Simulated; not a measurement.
Structures of equal composition on the (111)B surface of 3C silicon carbide (C plane on top): (√3x√3)R30° B adatom at H3; (√3x√3)R30° B adatom at T4. The slabs share one bottom face, and each structure is named by its start. These are constructed structures in small cells; real faces may alloy, dewet or reconstruct in larger ones, and not all known structures of the face are among them. Slabs of about 11 Å with all that they carry, Fermi-Dirac smearing of 0.025 eV. Bottom of the slabs: H caps. Relaxed from the named starts with such symmetry as they have, on meshes of like density; energies extrapolated to zero smearing; no spin-orbit coupling, no U. Spin-polarised runs, if any, are marked in brackets, and their order is one that fits the cell; the others ran without spin. Where a second, spin-polarised start was run, the lower counts.

Host crystal: 3C silicon carbide, with a band gap (PBE, scalar-relativistic without spin-orbit coupling).

Method: r2SCAN, at the PBE geometry (plane waves to 500 eV, PAW).

Task: Rank these by energy per 1x1 cell (lowest first), as r2SCAN, at the PBE geometry gives it.

Result: (√3x√3)R30° B adatom at H3 (0.000 eV, gap 1.99 eV on the mesh), (√3x√3)R30° B adatom at T4 (0.297 eV, gap 2.12 eV on the mesh)
